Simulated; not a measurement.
# F on monolayer 1H MoS2, one in a 3x3 cell, started at the site 'bridge S-S (span 3.2 Å)'

Computed with PBE (plane waves to 420 eV, PAW).

Model: 28-atom slab, 2x2x1 mesh, Fermi-Dirac 0.01 eV, dipole correction, 1 atoms held, the rest relaxed; no symmetry held; spin-polarised, ending with about 1.0 μB a cell; orders that need a larger cell were not tried, no spin-orbit, no U, no dispersion correction. At the end it is bonded to S. In PBE it is, or lies within 0.03 eV of, the lowest of the starts that converged.

```yaml
adsorption energy against ½ F2(g): -469 meV
change_of_the_step_from_the_bottom_to_the_top_vacuum_level_against_the_clean_slab: 0.54 eV
energy_released_by_relaxation: 2.85 eV
height of the binding atom over the mean of the host atoms within 0.3 Å of the top one: 1.738 Å
magnetic_moment_of_the_cell: 1.00 μB
nearest_host_atoms_of_the_binding_atom: S at 1.85 Å, S at 3.23 Å, S at 3.23 Å
largest_move_of_a_host_atom: 0.04 Å
note: the adsorbate left its starting site by 1.1 Å
cost: about 23 core-minutes (a rough figure)
```

A negative adsorption energy means that the adsorbate is more stable on the surface than in its reference.
